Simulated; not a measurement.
Take GaN in the wurtzite structure (space group P6_3mc, No. 186; a = 3.2184 Å, c = 5.2432 Å) as the base. Axes: x lies along a and z along c of the hexagonal cell.

Method: PBE (PAW, scalar-relativistic without spin-orbit coupling).

Strains are applied to the cell and any free atomic positions relax.

One change was made to it. Results:

The valence-band top at Γ (three highest levels, from the VBM) becomes 0.00, -0.03, -0.12 eV (base: 0.00, 0.00, -0.04 eV); the pressure (mean of the normal stresses, compression positive) goes from zero to -3.88 GPa; the shortest interatomic distance goes up by 0.0114 Å to 1.979 Å.

Question: What was done to the base?
(A) uniaxial strain ε_xx = +0.60 %
(B) uniaxial strain ε_xx = +3.00 %
(C) uniaxial strain ε_xx = +2.40 %

Answer: C, uniaxial strain ε_xx = +2.40 %. For comparison, the valence-band top at Γ in the other runs: uniaxial strain ε_xx = +0.60 % gives 0.00, -0.03, -0.04 eV; uniaxial strain ε_xx = +3.00 % gives 0.00, -0.03, -0.14 eV.

The levels and masses belong to the bands next to the band gap. Stability against distortions was not tested.
